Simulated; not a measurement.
## PbI2, response to strain

Start from PbI2 in the CdI2 type structure (space group P-3m1, No. 164; a = 4.560 Å, c = 7.056 Å). Axes: x lies along a and z along c of the hexagonal cell.

Strains are applied to the cell and any free atomic positions relax; under biaxial strain the out-of-plane vector relaxes too.

Computed with an electronic-structure code, r2SCAN+rVV10, PAW, cutoff 500 eV, no spin-orbit coupling, earlier PAW set.

| biaxial strain, plane normal [001], relaxed out of plane (%) | band gap (eV) |
|---|---|
| -4.79 | 2.72 |
| -4.7 | ? |
| -4.4 | 2.70 |
| -0.34 | 2.59 |
| 0 | 2.59 |

Task: Fit E_g = E₀ + Dε (ε in %) to the rows shown and predict the withheld row.

Result: Least squares on the printed values gives E₀ = 2.59 eV, D = -27.1 meV per % of strain (largest residual 0.00 eV); this predicts 2.71 eV, and the run gives 2.71 eV, in agreement.

Spin-orbit coupling, missing from the scalar runs, can matter with I and Pb. Whether these cells are dynamically stable was not tested.
